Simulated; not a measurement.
Start of a relaxation of rock-salt TiN (1 1 1) on 4H silicon carbide (0 0 1) (film strained to the substrate, faces as cut), prepared with a machine-learned potential:

```xyz
24
Lattice="3.0941 0.0000 -0.0194 1.5470 2.6796 0.0422 0.3165 0.6321 30.8006" Properties=species:S:1:pos:R:3 pbc="T T T"
Si     3.1707     0.2582     3.3081
Si     3.0662     0.1862     8.3721
Si     1.5635     1.0973     5.8654
Si     3.3147     2.1793     0.8658
C      3.1149     0.2155     5.1935
C      3.0644     0.1985    10.2671
C      1.5192     1.0881     7.7635
C      3.1707     2.0577     2.7280
Si     3.1020     0.1856    13.4325
Si     3.2386     0.0735    18.4382
Si     1.6183     1.0412    15.9786
Si     3.0683     1.9773    10.9405
C      3.1552     0.1608    15.3274
C      3.4579    -0.1232    20.2989
C      1.6848     0.9794    17.8880
C      3.0947     1.9808    12.8364
N      2.2366     2.3072    21.5054
N      3.7769     3.1559    23.8684
N      0.6978     1.2830    26.2494
N      2.2307     2.0854    28.6499
Ti     0.6680     1.4086    22.7945
Ti     2.2405     2.2237    25.0868
Ti     3.7929     3.0263    27.4470
Ti     0.6652     1.1435    29.7550
```

Calculation: PBE (plane waves to 420 eV, PAW). Spin–orbit coupling is left out; the runs are not spin-polarised. Its k-point mesh 12×12×1, Fermi–Dirac width 0.05 eV.

Held fixed: cell quantities a, b, gamma; free forces relaxed under 0.04 eV/Å.

Task: What does it relax into, and how much energy is released?

Result: The energy falls by 0.551 eV, and the end has space group Cm.

```xyz
24
Lattice="3.0940 0.0001 -0.0255 1.5472 2.6791 0.0629 0.2581 0.8973 31.1827" Properties=species:S:1:pos:R:3 pbc="T T T"
Si     3.2351     0.4435     3.3972
Si     3.2774     0.2992     8.4611
Si     1.7094     1.2643     5.9684
Si     3.2146     2.3010     0.9391
C      3.2510     0.3894     5.2942
C      3.2931     0.2450    10.3567
C      1.7252     1.2101     7.8701
C      3.2300     2.2470     2.8279
Si     3.3193     0.1546    13.5226
Si     3.3615     0.0099    18.5997
Si     1.7934     0.9754    16.0934
Si     3.2984     2.0128    11.0428
C      3.3351     0.1005    15.4191
C      3.3782    -0.0447    20.4394
C      1.8094     0.9209    18.0047
C      3.3142     1.9584    12.9447
N      1.8422     2.5987    21.7524
N      3.4072     3.4228    24.2395
N      0.3333     1.5671    26.6624
N      1.9001     2.3918    29.0731
Ti     0.3045     1.6665    23.1658
Ti     1.8702     2.4955    25.4325
Ti     3.4372     3.3191    27.8837
Ti     0.3626     1.4662    30.2072
```
